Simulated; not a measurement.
Output of an unnamed-code run (abridged):

```
WARN basis.ecutwfc = 420 eV, the default
WARN dft: RAYON_NUM_THREADS=1 ignored (pool sized by the plan → 1); use --threads N
Pseudopotentials: kind: paw
Pseudopotential: Ti, paw, valence charge 12
Pseudopotential: B, paw, valence charge 3
Crystal: 3 atoms, lattice volume = 25.681 Å³
Basis set: ecut = 420 eV, 503 PW (Γ), exchange–correlation on 48×48×48 points (8 copies of the dense FFT grid, shifted against one another)
Bands: 13, of which v1, the nominal top of the filled ones, is band 9 counted from 1 (8 counted from 0)
Symmetry: 1 space group operations
Space group: P1 (ITA 1), of the structure as read, at distance tolerance 3.0e-5 Å
k-points: 226 of 448 (time reversal used)
Initial density: superposition of atomic densities (neutral atoms: chi_scale 0, normalization atom), corrected by the library's trained network
Initial wavefunctions: pseudopotential atomic-orbital guess
Eigensolver: davidson
Functional: x = pbe(κ = 0.804, μ = 0.2195149727645171), c = pbe(β = 0.06672455060314922)
SCF iter   1: F=—  HF=-2814.596192 eV  |F-HF|=—  |Δ(HF+E_count)|=         —  Δρ=2.81e-3  dr2=1.45e-3  ethr=1.77e-3  ⟨swp⟩=4.3  Hψ=14183  notcnv=0
all-band conjugate gradients solve this SCF's bands
preconditioner: auto → none
SCF iter   2: F=—  HF=-2814.595705 eV  |F-HF|=—  |Δ(HF+E_count)|=   4.87e-4  Δρ=1.53e-3  dr2=4.42e-4  ethr=8.07e-6  ⟨swp⟩=1.4  Hψ=5137  notcnv=0
SCF iter   3: F=—  HF=-2814.595638 eV  |F-HF|=—  |Δ(HF+E_count)|=   6.72e-5  Δρ=1.30e-4  dr2=3.75e-6  ethr=2.46e-6  ⟨swp⟩=2.9  Hψ=4712  notcnv=0
SCF iter   4: F=—  HF=-2814.595626 eV  |F-HF|=—  |Δ(HF+E_count)|=   1.26e-5  Δρ=2.59e-5  dr2=1.68e-7  ethr=2.09e-8  ⟨swp⟩=2.8  Hψ=4909  notcnv=0
iter 5 did not close the SCF: its close was put off for the readings that it lacked (scf_convergence_deferred on its scf_iter line)
SCF iter   5: F=-2814.595626 eV  HF=-2814.595626 eV  |F-HF|=1.44e-8  |Δ(HF+E_count)|=   1.56e-8  Δρ=7.87e-6  dr2=1.91e-8  ethr=9.34e-10  ⟨swp⟩=2.3  Hψ=4681  notcnv=0
SCF iter   6: F=-2814.595626 eV  HF=-2814.595626 eV  |F-HF|=7.97e-10  |Δ(HF+E_count)|=   4.60e-9  Δρ=1.94e-6  dr2=1.15e-9  ethr=1.06e-10  ⟨swp⟩=2.0  Hψ=9693  notcnv=0
SCF 1 converged in 6 iterations: F = -2814.595626 eV  dr2 = 1.15e-9
SCF converged after 6 iterations
Free energy (F): -2814.595626 eV
Harris-Foulkes:  -2814.595626 eV  (|F-HF|=7.97e-10)
Internal energy: -2814.590420 eV  (E = F + TS)
E sigma→0 (E₀):  -2814.593023 eV
Entropy (-TS):   -0.005206 eV (-1.735 meV/atom)
Fermi energy:    15.196865 eV
--- Per-component energies (eV) ---
  E_band       = -93.920264
  E_kinetic    = 376.047844
  E_local      = -789.225451  (includes V_loc(G=0)·N_el)
  E_nonlocal   = 28.909858
  E_hartree    = 334.541278
  E_xc         = -165.106292
  E_vxc        = -202.807052  (∫ρ·V_xc dr)
  E_paw        = -1204.634861  (= ΣΔE_a)
  E_vpaw       = -175.927594  (= ΣTr[D̂ρ^β])
  E_aug_tail   = 0.000108  (compensation charges beyond the density's cutoff)
  E_ewald      = -1395.122905
  E_smearing   = -0.005206  (= −TS)
  E_closure    = -0.000000  (closes the sum)
  Σ components = -2814.595626   (vs F -2814.595626, Δ=0.00e0)
--- Forces (eV/Å), atoms counted from 1 ---
  atom   1  Ti     0.35462053    -0.39868059    -0.24448259
  atom   2  B      0.42743893     1.17981257     0.87917084
  atom   3  B     -0.78205792    -0.78113201    -0.63471809
  max |Σ_I F_I| component: 2.98e-5 eV/Å
--- Stress (GPa, compression-positive) ---
        0.714299      -0.420484       0.059850
       -0.420484       3.082553       0.233106
        0.059850       0.233106      -0.585477
  P = ⅓ Tr σ = 1.0705 GPa (10.705 kbar)
  The stress holds the Pulay correction. Without it, at fixed plane waves, as pw.x and ABINIT print it: P = 0.8546 GPa
--- Band table (eV; the first three rows and the last of 226) ---
  k-point 0: bands = ["-41.7666", "-18.1298", "-17.8234", "-17.8016", "1.6527", "12.2452", "12.7894", "12.8659", "13.0638", "16.9944", "17.0866", "18.5739", "19.1036"]
  k-point 1: bands = ["-41.7638", "-18.1679", "-17.8202", "-17.7986", "1.9197", "11.0485", "12.4544", "13.0829", "14.5354", "16.3146", "16.5765", "18.1308", "18.6370"]
  k-point 2: bands = ["-41.7576", "-18.2525", "-17.8132", "-17.7921", "2.6321", "9.1675", "13.0478", "13.7152", "15.3655", "15.7569", "15.8325", "17.0400", "17.4943"]
  k-point 225: bands = ["-41.6989", "-18.2268", "-18.1778", "-17.8932", "5.5372", "7.2747", "10.6639", "11.3156", "12.1668", "17.4586", "18.0678", "19.5547", "19.6871"]
```

The structure:

```xyz
3
Lattice="1.5150 -2.6241 0.0000 1.5150 2.6241 0.0000 0.0000 0.0000 3.2300" Properties=species:S:1:pos:R:3 pbc="T T T"
Ti    -0.0168     0.0199     0.0114
B      1.4997     0.8342     1.5472
B      1.5470    -0.8541     1.6714
```

Question: What input produced this log?

Answer: Other spellings and defaults could give the same log, and not every line can be read from it. The input that was run (DFT, PBE, plane waves, default PAW files):

Unnamed-code input:
```yaml
crystal:
  lattice:
    - [1.515000, -2.624057, 0.000000]
    - [1.515000, 2.624057, 0.000000]
    - [0.000000, 0.000000, 3.230000]
  atoms:
    - { symbol: Ti, position_ang: [-0.016768, 0.019911, 0.011421] }
    - { symbol: B, position_ang: [1.499744, 0.834198, 1.547225] }
    - { symbol: B, position_ang: [1.547024, -0.854110, 1.671354] }
kpoints:
  mp_grid: { grid: [8, 8, 7] }
hamiltonian:
  xc: pbe
  pseudopotentials: { kind: paw }
scf:
  occupations: { method: gaussian, width: 0.2 }
output:
  forces: true
  eigenvalues: true
  stress: true
```

The starting cell has typed, rounded lattice constants, without a prior relaxation at this level. Its atoms were displaced at random from the sites of space group no. 191. Spin polarisation is off. Forces in this geometry exceed 1 eV/Å. The unnamed code's pressure includes its estimate of the finite-basis (Pulay) stress.

The unnamed code is a first-principles code.
